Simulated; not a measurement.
Consider Si in the diamond structure (space group Fd-3m, No. 227; a = 5.4699 Å). Axes: x, y, z lie along the cube axes.

(Cell as relaxed with PBE.)

Levels (PAW, earlier PAW set): PBE (420 eV, no SOC); r2SCAN (500 eV, without spin-orbit coupling).

Each level relaxes its own structure.

```json
[
 {"base": "volume per atom", "PBE": "20.46 Å³", "r2SCAN": "20.17 Å³"},
 {"base": "lattice parameter a", "PBE": "5.470 Å", "r2SCAN": "5.444 Å"},
 {"base": "band gap", "PBE": "0.61 eV", "r2SCAN": "0.78 eV"}
]
```

Modification: the cell is stretched by 3.83 % along z with no lateral relaxation; the atoms relax in the strained cell.

```tsv
quantity	PBE	r2SCAN
valence-band top at Γ (three highest levels, from the VBM)	0.00, 0.00, -0.27 eV	[?]
pressure (mean of the normal stresses, compression positive)	-31.1 kbar	[?]
valley order (the lowest conduction-band minima on the path, energy above the VBM, named in the base's zone)	a point along [100], about 0.9 Å⁻¹ from Γ 0.48 eV; a point along [001], about 1.0 Å⁻¹ from Γ 0.80 eV; L along [1-11] 1.19 eV	[?]
```

### Question
Predict the r2SCAN column.

### Answer

- valence-band top at Γ (three highest levels, from the VBM), r2SCAN: 0.00, 0.00, -0.29 eV
- pressure (mean of the normal stresses, compression positive), r2SCAN: -34.0 kbar
- valley order (the lowest conduction-band minima on the path, energy above the VBM, named in the base's zone), r2SCAN: a point along [100], about 0.9 Å⁻¹ from Γ 0.63 eV; a point along [001], about 1.0 Å⁻¹ from Γ 0.97 eV; L along [1-11] 1.55 eV

PBE's pressure lies 2.9 kbar above r2SCAN's; both order the valleys alike. Neither level is exact; r2SCAN is the comparison here, not a measurement.

Whether these cells are dynamically stable was not tested.
